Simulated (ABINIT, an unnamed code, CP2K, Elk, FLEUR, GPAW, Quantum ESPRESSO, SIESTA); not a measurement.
## One structure in several programs: GeSe (Pnma, 8 atoms in the cell)

Self-consistent single point.

```yaml
crystal:
  lattice:
    - [11.36859, 0.00000, 0.00000]
    - [0.00000, 3.82506, 0.00000]
    - [0.00000, 0.00000, 4.71100]
  atoms:
    - { symbol: Ge, position: [0.12910, 0.25000, 0.11900] }
    - { symbol: Ge, position: [0.87090, 0.75000, 0.88100] }
    - { symbol: Ge, position: [0.37090, 0.75000, 0.61900] }
    - { symbol: Ge, position: [0.62910, 0.25000, 0.38100] }
    - { symbol: Se, position: [0.84928, 0.25000, 0.51547] }
    - { symbol: Se, position: [0.15072, 0.75000, 0.48453] }
    - { symbol: Se, position: [0.65072, 0.75000, 0.01547] }
    - { symbol: Se, position: [0.34928, 0.25000, 0.98453] }
```

All programs got the same cell, k-point mesh and kind of occupations (some realise fixed ones as a very narrow smearing) (in the unnamed code's words: kpoints.mp_grid.grid = 1 3 3; scf.occupations.method = fixed); potentials, basis and cutoffs are each program's usual ones.

| code | model | pressure (GPa) | largest force (eV/Å) | gap on the mesh (eV) | k-points | cutoff |
|---|---|---|---|---|---|---|
| Elk | PBE, all-electron FP-LAPW, Elk's shipped species files, APW+lo basis with extra local orbitals | – | 0.285 | – | 4 | rgkmax 7.5 |
| Quantum ESPRESSO | PBE, PSlibrary ultrasoft (PBE) pseudopotentials | 0.92 | 0.109 | 0.886 | 4 | 30 Ry |
| SIESTA | GGA PBE, numerical atomic orbitals DZP, PseudoDojo PBE standard norm-conserving potentials (rewritten from UPF to PSML) | 3.38 | 0.674 | 0.974 | 5 | grid 400 Ry |
| FLEUR | PBE, all-electron FLAPW (FLEUR), scalar-relativistic valence | – | 0.112 | 0.925 | 4 | Kmax 3.6 1/bohr |
| ABINIT | PBE, norm-conserving pseudopotentials (PseudoDojo nc-sr-05 PBE standard) | 0.84 | 0.126 | 0.892 | 4 | 1170 eV |
| GPAW | PBE, GPAW PAW datasets PBE (gpaw-data 1.0.1) | 0.75 | 0.120 | 0.886 | 4 | 550 eV |
| unnamed code | PBE, PAW files | 0.78 | 0.124 | 0.899 | 4 | default |
| CP2K | PBE, GPW, DZVP-MOLOPT-SR-GTH basis, GTH-PBE potentials (GTH_POTENTIALS) | 1.33 | 0.136 | 0.908 | 5 | grid 400 Ry |

Size of the force on each atom (eV/Å):

| code | Ge1 | Ge2 | Ge3 | Ge4 | Se5 | Se6 | Se7 | Se8 |
|---|---|---|---|---|---|---|---|---|
| Elk | 0.285 | 0.285 | 0.285 | 0.285 | 0.170 | 0.170 | 0.170 | 0.170 |
| Quantum ESPRESSO | 0.087 | 0.087 | 0.087 | 0.087 | 0.109 | 0.109 | 0.109 | 0.109 |
| SIESTA | 0.674 | 0.674 | 0.674 | 0.674 | 0.636 | 0.636 | 0.636 | 0.636 |
| FLEUR | 0.035 | 0.035 | 0.035 | 0.035 | 0.112 | 0.112 | 0.112 | 0.112 |
| ABINIT | 0.114 | 0.114 | 0.114 | 0.114 | 0.126 | 0.126 | 0.126 | 0.126 |
| GPAW | 0.109 | 0.109 | 0.109 | 0.109 | 0.120 | 0.120 | 0.120 | 0.120 |
| unnamed code | 0.124 | 0.124 | 0.124 | 0.124 | 0.124 | 0.124 | 0.124 | 0.124 |
| CP2K | 0.051 | 0.051 | 0.051 | 0.051 | 0.136 | 0.136 | 0.136 | 0.136 |

A dash marks a value that a program does not give, or that is left out as unsure.

No gap is tabulated for Elk: it is not read from that output, or partly filled or unconverged empty levels leave it unsure.

Gaps are read on the mesh.

The spread over the programs that give each value: pressure within 2.63 GPa; largest force within 0.565 eV/Å; gap on the mesh within 0.088 eV.

The starting cell comes from a database of computed structures (which also holds hypothetical and non-ambient phases and stackings), without a prior relaxation at this level. Its lattice was rescaled by a random factor within 2.5 % of one.

Question: Why do the programs differ, and what cannot be compared?

Answer: Differences of this kind can come from the potentials, where these differ, and from what each basis and cutoff leave unconverged. The valence holds different numbers of electrons (Quantum ESPRESSO 40, SIESTA 120, FLEUR 120, ABINIT 120, GPAW 40, the unnamed code 120, CP2K 40). The zero of total energies and Fermi levels follows the potentials and each program's conventions, so they are not compared here. SIESTA and CP2K use small atom-centred bases, whose incompleteness enters pressures, forces and empty levels differently from a plane-wave cutoff. Elk and FLEUR treat all electrons, but the usual bases taken here (sphere radii, linearisation, local orbitals, empty states) were not tested for convergence, so the values are no reference for the others. The unnamed code's pressure is given at a fixed set of plane waves, as the other plane-wave codes print theirs. The pressure of SIESTA (cutoff grid 400 Ry) stands apart; its basis, cutoff or potentials may be behind it, which these runs do not show. The programs reduce the same mesh by symmetry to different extents, which changes the work and not the result.

Keys are those of the unnamed code.
